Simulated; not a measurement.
The starting structures come from a database of crystals and need not be the phases stable at ambient conditions.

Inside the gap of an insulator the Bloch states are evanescent, with a wavenumber k + iκ along the transport direction.

Given:

```
BaSe
1.0
    4.71445     0.00000     0.00000
    0.00000     4.71445     0.00000
    2.35723    -2.35723     3.33362
Ba Se
1 1
Direct
  0.00000   0.00000   0.00000
  0.50000   0.50000   0.00000
```

The cell is taken as given.

Transport runs along the normal of the first two printed cell vectors, the (001) plane of the conventional cell.

The gap is the functional's own. No spin-orbit coupling. Mid-gap values are those at the computed energy nearest the middle.

Q: State the band gap and the smallest decay constant κ at mid-gap according to r2SCAN run with an electronic-structure code.

A: Gap 2.40 eV on a 10×10×10 mesh; κ = 0.194 1/Å, at the zone centre.
